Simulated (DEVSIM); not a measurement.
DEVSIM, 1D drift-diffusion, Boltzmann statistics, complete ionisation; no tunnelling, impact ionisation, image-force lowering or self-heating.

Structure: illuminated In0.49Ga0.51P p-on-n cell, one wavelength, at 350 K.

```
layer (left to right)       material  thickness (μm)  Nd (cm⁻³)  Na (cm⁻³)   τn (s)  τp (s)  absorption coefficient (cm⁻¹)
---------------------  -------------  --------------  ---------  ---------  -------  ------  -----------------------------
1                      In0.49Ga0.51P           0.180          -       1e18  2.6e-10  4.5e-9                          13000
2                      In0.49Ga0.51P            4.90     1.4e17          -   5.1e-9  5.1e-9                          13000
```

Left contact: ohmic, minority electron recombination velocity 60 cm/s. Right contact: ohmic, minority hole recombination velocity 7e5 cm/s. Voltage is applied to the left contact. Recombination: SRH at mid-gap, radiative, Auger. Light enters at the left, 3.1e16 photons cm⁻² s⁻¹, one pass, no reflection. Mobility is μmin + (μ − μmin)/(1 + (N/Nref)^α).

Constants are typed, rounded textbook-type inputs, not results; the design itself was drawn at random and stands for no fabricated device. Values at 300 K; Nc and Nv go as T^1.5, mobilities as T to minus their exponent, the gap by Varshni's rule with the affinity fixed.

```csv
parameter,In0.49Ga0.51P
gap (eV),1.89
affinity (eV),4
permittivity,11.8
Nc (cm⁻³),9e17
Nv (cm⁻³),1.3e19
μn (cm²/Vs),1500
μp (cm²/Vs),80
"μn,min",400
"μp,min",15
"Nref,n",2e16
"Nref,p",1.5e17
αn,0.7
αp,0.8
T exponent of μn,1.66
T exponent of μp,2
B (cm³/s),1e-10
Cn (cm⁶/s),3e-30
Cp (cm⁶/s),3e-30
Varshni α (eV/K),0.0005
Varshni β (K),250
```

One input was changed, with this effect: dark forward voltage at 100 A/cm² 1.618 → 1.611 V; dark forward voltage at 1 A/cm² little changed (1.462 V); fill factor little changed (0.81); short-circuit current 3.21 → 3.41 mA/cm².

Problem. Which change was it?
(A) constant mobility in place of the doping-dependent one
(B) recombination velocity at the left contact 60 → 10000 cm/s
(C) thickness of layer 1 0.18 → 0.063 μm
(D) Auger recombination switched off

Solution. A, constant mobility in place of the doping-dependent one
